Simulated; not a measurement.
Unnamed-code run on Fe₂Ge (P6mm, 3 atoms in the cell): self-consistent single point.

Method of the run: PBEsol, default PAW files made with PBE (plane waves; the unnamed code).

```yaml
crystal:
  lattice:
    - [4.17612, 0.00000, 0.00000]
    - [-2.08806, 3.61663, 0.00000]
    - [0.00000, 0.00000, 2.63435]
  atoms:
    - { symbol: Fe, position: [0.66667, 0.33333, 0.50000], spin: 4.0 }
    - { symbol: Fe, position: [0.33333, 0.66667, 0.50000], spin: 4.0 }
    - { symbol: Ge, position: [0.00000, 0.00000, 0.01898] }
```
(The spins are starting values, not results.)

Reference input (self-consistent single point, DFT, PBEsol, plane waves, default PAW files made with PBE): basis.ecutwfc = 30.9 Ry; kpoints.mp_grid.grid = 9 9 12; hamiltonian.xc = pbesol; hamiltonian.pseudopotentials = {kind: paw} (the program's default PAW files); magnetization.spin_polarized = true; scf.occupations.method = fermi_dirac; scf.occupations.width = 0.0073 Ry. This run's input differs from it in these lines:

Unnamed-code input:
```diff
@@ -13,3 +13,3 @@
 kpoints:
-  mp_grid: { grid: [9, 9, 12] }
+  mp_grid: { grid: [15, 15, 20] }
 hamiltonian:
@@ -20,3 +20,3 @@
 scf:
-  occupations: { method: fermi_dirac, width: 0.0073 Ry }
+  occupations: { method: fermi_dirac, width: 0.0735 Ry }
 output:
```

Output, abridged:

```
SCF iter   1: F=—  HF=-13157.979311 eV  |F-HF|=—  |Δ(HF+E_count)|=         —  Δρ=2.75e-1 (↑2.75e-1 ↓2.18e-1)  dr2=1.13e0  dr2_m=2.20e1  M=2.112 μB ∫|m|=2.158 μB  β_m=0.30  ethr=2.46e-3  ⟨swp⟩=1.0  Hψ=130121  notcnv=0
Mixer restart at iter 1: flushing history
all-band conjugate gradients solve this SCF's bands
preconditioner: auto → none
   [... lines left out ...]
SCF iter  11: F=—  HF=-13156.442354 eV  |F-HF|=—  |Δ(HF+E_count)|=   3.30e-9  Δρ=1.54e-6 (↑1.54e-6 ↓8.60e-7)  dr2=1.71e-9  dr2_m=9.95e-11  M=-0.000 μB ∫|m|=0.000 μB  β_m=0.78  ethr=2.06e-11  ⟨swp⟩=2.0  Hψ=37128  notcnv=0
SCF iter  12: F=-13156.442354 eV  HF=-13156.442354 eV  |F-HF|=7.28e-12  |Δ(HF+E_count)|=  7.28e-12  Δρ=1.41e-7 (↑1.41e-7 ↓1.27e-7)  dr2=5.26e-12  dr2_m=5.40e-12  M=-0.000 μB ∫|m|=0.000 μB  ethr=3.71e-12  ⟨swp⟩=1.6  Hψ=59789  notcnv=0
SCF 1 converged in 12 iterations: F = -13156.442354 eV  dr2 = 5.26e-12
WARN: the starting moments were not kept: the SCF closed with an absolute magnetisation of 4.7e-6 μB, where they sum to 8 μB in size (2 sites) …
Magnetization: -0.0000 μB (23.0000 up, 23.0000 down)
   [... lines left out ...]
Absolute magnetization: 0.0000 μB (∫|ρ↑−ρ↓|, with the PAW one-centre terms)
Free energy (F): -13156.442354 eV
Fermi energy:    16.315433 eV
   [... lines left out ...]
  atom   3  Ge     0.00000000    -0.00000000    -0.05245356
--- Stress (GPa, compression-positive) ---
       -0.938027       0.000000       0.000000
        0.000000      -0.938027       0.000000
        0.000000       0.000000       3.077563
  P = ⅓ Tr σ = 0.4005 GPa (4.005 kbar)
  The stress holds the Pulay correction. Without it, at fixed plane waves, as pw.x and ABINIT print it: P = 0.3396 GPa
```

The run converged in 12 iterations. Against the reference run the free energy drops by 1.98 eV/atom, the pressure goes from -8.80 to 0.40 GPa, the largest force goes from 0.040 to 0.052 eV/Å and the size of the net moment goes from 1.65 to 0.00 μB/atom. The drop in free energy is due to the smearing's entropy term (−10.87 eV per cell here, −0.09 eV in the reference run) and doesn't mean that the non-magnetic state is more stable: the internal energy rises.

The starting cell comes from a database of computed structures (which also holds hypothetical and non-ambient phases and stackings), without a prior relaxation at this level. Its lattice was rescaled by up to half a per cent. One atom was moved a little off its site on purpose. The starting moments vanished: so wide a Fermi–Dirac smearing acts as a very high electronic temperature and quenches the magnetism, while the reference run with its narrow smearing stays ferromagnetic. The program warned that a starting moment was not kept. The unnamed code's pressure includes its estimate of the finite-basis (Pulay) stress.

Cost on one core of a shared machine: roughly 3 min.
